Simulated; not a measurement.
## A computed series for Pd: response to strain

The reference is Pd in the fcc (Cu type) structure (space group Fm-3m, No. 225; a = 3.945 Å; relaxed with 0.1 eV smearing). Axes: x, y, z lie along the cube axes.

Strains are applied to the cell and any free atomic positions relax; under biaxial strain the out-of-plane vector relaxes too.

Levels (PAW): PBE (420 eV, no SOC); PBEsol (420 eV, spin-orbit coupling left out).

The base cell above is that of PBE; each level relaxes its own structures.

Notes on the quantities. energy relative to the base: free energy F.

| case | energy relative to the base, PBE | energy relative to the base, PBEsol |
|---|---|---|
| biaxial strain −1.34 %, plane normal [001], relaxed out of plane | +2.5 meV/atom | [?] |
| isotropic strain +4.35 % | +112 meV/atom | [?] |
| uniaxial strain ε_yy = −2.96 % | +9.0 meV/atom | +10 meV/atom |
| uniaxial strain ε_zz = −0.83 % | +0.7 meV/atom | +0.8 meV/atom |
| tensor shear ε_yz = +1.82 % | +4.6 meV/atom | +5.3 meV/atom |

### Question
Complete the table.

### Answer

- biaxial strain −1.34 %, plane normal [001], relaxed out of plane, energy relative to the base, PBEsol: +2.9 meV/atom
- isotropic strain +4.35 %, energy relative to the base, PBEsol: +130 meV/atom

The two levels differ by at most about 18 meV/atom. They put the cases in the same order.

Stability against distortions was not tested. The final runs are not spin-polarised. Pd lies near a magnetic instability that expansion can trigger; it was not tested.
